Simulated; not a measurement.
Start from GaN in the zinc blende structure (space group F-43m, No. 216; a = 4.549 Å). Axes: x, y, z lie along the cube axes.

Method: plane-wave PAW DFT at the PBE level (unnamed code 420 eV), no SOC.

Strains are applied to the cell and any free atomic positions relax.

One change was made to it. Results:

```json
[
 {"quantity": "band gap", "base": "1.54 eV", "after": "1.42 eV"},
 {"quantity": "energy relative to the base (free energy F)", "base": "0 meV/atom", "after": "+2.1 meV/atom"},
 {"quantity": "pressure (mean of the normal stresses, compression positive)", "base": "0.00 GPa", "after": "-2.49 GPa"}
]
```

Question: Which change produced these results?
(A) uniaxial strain ε_zz = +1.00 %
(B) uniaxial strain ε_zz = −3.00 %
(C) uniaxial strain ε_zz = +2.00 %
(D) uniaxial strain ε_zz = +3.00 %
(E) uniaxial strain ε_zz = +1.50 %

Answer: E, uniaxial strain ε_zz = +1.50 %. For comparison, the pressure in the other runs: uniaxial strain ε_zz = +1.00 % gives -1.68 GPa; uniaxial strain ε_zz = +2.00 % gives -3.28 GPa; uniaxial strain ε_zz = +3.00 % gives -4.80 GPa; uniaxial strain ε_zz = −3.00 % gives 5.54 GPa.

Gaps are read on the SCF mesh and a high-symmetry path. Stability against distortions was not tested. This is not the structure that GaN has at room temperature and ambient pressure.
